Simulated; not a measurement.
## (InP)7/(ZnSe)7 wurtzite (11-20) superlattice on InP (InP and ZnSe held in this type, which need not be the stable form)

A (11-20) superlattice of 7 layers of InP and 7 of ZnSe (both in the wurtzite type), in-plane lattice that of InP; the cell holds In14P14Zn14Se14 (InP and ZnSe held in this type, which need not be the stable form). Offsets are the edge of ZnSe less that of InP.

Methods: PBE (plane waves to 420 eV, PAW); HSE06 (plane waves to 420 eV, PAW). Geometries and values that name no level are of the first. No spin–orbit coupling; PBE gaps are too small against experiment. Its k-point mesh 4×4×1, Fermi–Dirac width 0.01 eV. HSE06 ran on meshes of its own (3×3×1, 3×3×5); its edges and gaps are taken over the mesh and over extra points off it, mostly where PBE has its edges.

The period is 28.55 Å, the in-plane lattice vector is 7.286 Å and the strain of bulk ZnSe held on this lattice, in plane and along the normal is +3.93 and +3.84 %, then -2.48 %. The PBE gap of the superlattice over the mesh and listed points off it comes out as 0.57 eV. The HSE06 gap of the superlattice over the mesh and listed points off it is 1.39 eV. The valence offset, ZnSe less InP (PBE) is -0.30 eV. The valence offset, ZnSe less InP (HSE06 edges on the PBE line-up) comes out as -0.50 eV.

```xyz
56
Lattice="7.2856 0.0000 0.0000 0.0000 6.9016 0.0000 0.0000 0.0000 28.5463" Properties=species:S:1:pos:R:3 pbc="T T T"
In    -0.0537     0.0637     0.0654
P      0.0393     2.6378    -0.0532
In     4.9108     3.5145     0.0654
P      4.8177     6.0885    -0.0532
In     3.6527     0.0179     2.0851
P      3.6403     2.6091     2.1094
In     1.2044     3.4687     2.0851
P      1.2168     6.0598     2.1094
In    -0.0012     0.0251     4.2105
P      0.0026     2.6122     4.2035
In     4.8582     3.4759     4.2105
P      4.8544     6.0630     4.2035
In     3.6435     0.0243     6.3109
P      3.6425     2.6108     6.3109
In     1.2135     3.4751     6.3109
P      1.2145     6.0616     6.3109
In    -0.0012     0.0251     8.4113
P      0.0026     2.6122     8.4183
In     4.8582     3.4759     8.4113
P      4.8544     6.0630     8.4183
In     3.6527     0.0179    10.5367
P      3.6403     2.6091    10.5124
In     1.2044     3.4687    10.5367
P      1.2168     6.0598    10.5124
In    -0.0537     0.0637    12.5564
P      0.0393     2.6378    12.6750
In     4.9108     3.5145    12.5564
P      4.8177     6.0885    12.6750
Zn     3.6954    -0.0299    14.6026
Se     3.5648     2.5389    14.6992
Zn     1.1616     3.4208    14.6026
Se     1.2922     5.9897    14.6992
Zn    -0.0048     0.0017    16.6517
Se    -0.0521     2.5541    16.6310
Zn     4.8618     3.4525    16.6517
Se     4.9091     6.0049    16.6310
Zn     3.6516    -0.0073    18.6067
Se     3.5887     2.5519    18.6105
Zn     1.2054     3.4435    18.6067
Se     1.2683     6.0027    18.6105
Zn     0.0079    -0.0075    20.5840
Se    -0.0530     2.5519    20.5840
Zn     4.8491     3.4432    20.5840
Se     4.9101     6.0027    20.5840
Zn     3.6516    -0.0073    22.5613
Se     3.5887     2.5519    22.5576
Zn     1.2054     3.4435    22.5613
Se     1.2683     6.0027    22.5576
Zn    -0.0048     0.0017    24.5163
Se    -0.0521     2.5541    24.5371
Zn     4.8618     3.4525    24.5163
Se     4.9091     6.0049    24.5371
Zn     3.6954    -0.0299    26.5655
Se     3.5648     2.5389    26.4688
Zn     1.1616     3.4208    26.5655
Se     1.2922     5.9897    26.4688
```
